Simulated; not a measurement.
Take InAs in the zinc blende structure (space group F-43m, No. 216; a = 6.186 Å) as the base. Axes: x, y, z lie along the cube axes.

Level of theory: PBE/PAW, without spin-orbit coupling.

Strains are applied to the cell and any free atomic positions relax; under biaxial strain the out-of-plane vector relaxes too.

One change was made to it. Results:

The pressure goes from zero to -3.3 GPa; the energy increases by 29 meV/atom; the band gap stays zero.

**Question.** Name the change that was made.
(A) uniaxial strain ε_yy = −0.15 %
(B) biaxial strain +0.70 %, plane normal [110], relaxed out of plane
(C) isotropic strain +2.81 %
(D) tensor shear ε_xy = +0.96 %
(E) biaxial strain +0.56 %, plane normal [001], relaxed out of plane

**Answer.** C, isotropic strain +2.81 %. For comparison, the energy relative to the base in the other runs: tensor shear ε_xy = +0.96 % gives +1.1 meV/atom; biaxial strain +0.56 %, plane normal [001], relaxed out of plane gives +0.4 meV/atom; uniaxial strain ε_yy = −0.15 % gives 0.0 meV/atom; biaxial strain +0.70 %, plane normal [110], relaxed out of plane gives +0.9 meV/atom.

A biaxial case was relaxed in a doubled cell and then solved in the primitive one. A case with no gap was solved on a k-mesh chosen for an insulator, which is coarse for it. Stability against distortions was not tested. All final runs are without spin polarisation. Gaps under 0.05 eV, about the width of the smearing, are given as zero. A zero or small gap of InAs can be the functional's error rather than a property of the material.
